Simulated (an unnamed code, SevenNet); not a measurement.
**BaSi2 (P-3m1, No. 164; start mp-7655; the layered trigonal form made under high pressure, not the orthorhombic form stable at ambient pressure): volume per atom by level of theory**

No measured value is used here.

| level (code) | value (Å³/atom) |
|---|---|
| SevenNet-0 (SevenNet) | 25.63 |
| SevenNet-l3i5 (SevenNet) | 25.89 |
| LDA (unnamed code) | 23.88 |
| PBE (unnamed code) | 25.52 |
| PBEsol (unnamed code) | 24.44 |
| PBE-D3(BJ) (unnamed code) | 24.53 |
| PBE-D4 (unnamed code) | 24.67 |

SevenNet-0, SevenNet-l3i5, LDA, PBE, PBEsol, PBE-D3(BJ), PBE-D4: the relaxation could not lower the start's symmetry, so the cell can be a saddle point above a distorted one. The unnamed code's density-functional and Hartree–Fock values are scalar-relativistic unless marked +SOC, with PAW data made under PBE.

Machine-learned potentials (SevenNet-0, SevenNet-l3i5) are trained on DFT data, which may include these solids. SevenNet-0's volume is close to PBE's, but its cell has another shape: a = 4.18 and c = 5.09 Å, against 4.07 and 5.34 Å with PBE.

The start mp-7655 is a Materials Project structure.

The unnamed code is a first-principles code.
